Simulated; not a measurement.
**MnAu2, response to strain**

Base system: MnAu2 (space group I4/mmm, No. 139; ferromagnetic; relaxed with 0.1 eV smearing).

```xyz
3
Lattice="-1.6707 1.6707 4.3005 1.6707 -1.6707 4.3005 1.6707 1.6707 -4.3005" Properties=species:S:1:pos:R:3 pbc="T T T"
Mn     0.0000     0.0000     0.0000
Au     0.0000     0.0000     5.6848
Au     0.0000     0.0000     2.9162
```

Cartesian axes are those of the cell as printed.

Strains are applied to the cell and any free atomic positions relax.

All numbers come from Kohn–Sham DFT with the PBEsol functional, run with PAW and 420 eV plane waves, no spin-orbit coupling.

Notes on the quantities. energy relative to the base: free energy F.

| change | volume per atom | energy relative to the base |
|---|---|---|
| base | 16.01 Å³ | 0 meV/atom |
| isotropic strain +1.36 % | 16.67 Å³ | +12 meV/atom |
| uniaxial strain ε_xx = −2.69 % | 15.57 Å³ | ___ |
| uniaxial strain ε_xx = +2.13 % | 16.35 Å³ | +3.5 meV/atom |

Some entries are withheld; estimate them.


- uniaxial strain ε_xx = −2.69 %, energy relative to the base: +6.2 meV/atom

The magnetic state is the one reached from the starting moments; the real material's order can differ, and small cells can't hold many antiferromagnetic ones. Whether these cells are dynamically stable was not tested.
